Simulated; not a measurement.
Some atoms of an NVE trajectory of Pt (fcc), cell Pt32, with the crystal as the starting point, held near 2 GPa [in the run: it stayed crystalline; mean temperature 281 K (target 300 K); density 20.65 g/cm³, volume +4 % from the start crystal's]; time step 4.0 fs, velocity Verlet. Level of theory: PBE (plane waves, PAW). On the run's last frame a denser k-mesh moved the forces by 0.030 eV/Å rms, the static pressure by 0.35 GPa and the free energy by -3 meV/atom, which is about how far such values are converged.

```csv
atom,mass (u),x y z (Å),v (Å/fs),F (eV/Å)
Pt8,195.084,1.93368 2.17742 3.82467,0.000063 -0.000268 0.001422,0.2695 0.4769 0.2117
Pt11,195.084,1.95945 4.17516 1.91236,0.000894 -0.000170 -0.000380,0.2696 -0.1298 -0.3138
Pt12,195.084,1.95761 6.14942 -0.00680,-0.000369 0.000835 -0.000467,-0.0346 -0.6081 -0.5761
Pt20,195.084,5.97966 2.03074 -0.17219,0.001040 0.000140 -0.000505,-0.8555 0.3775 -0.0917
```

Task: Give their positions one step later.

Result: x' = x + vΔt + FΔt²/(2m), with 1 eV/(Å·u) = 0.0096485 Å/fs².
| atom | x' y' z' (Å) |
|---|---|
| Pt8 | 1.93404 2.17653 3.83044 |
| Pt11 | 1.96313 4.17443 1.91071 |
| Pt12 | 1.95612 6.15252 -0.00890 |
| Pt20 | 5.98348 2.03145 -0.17425 |
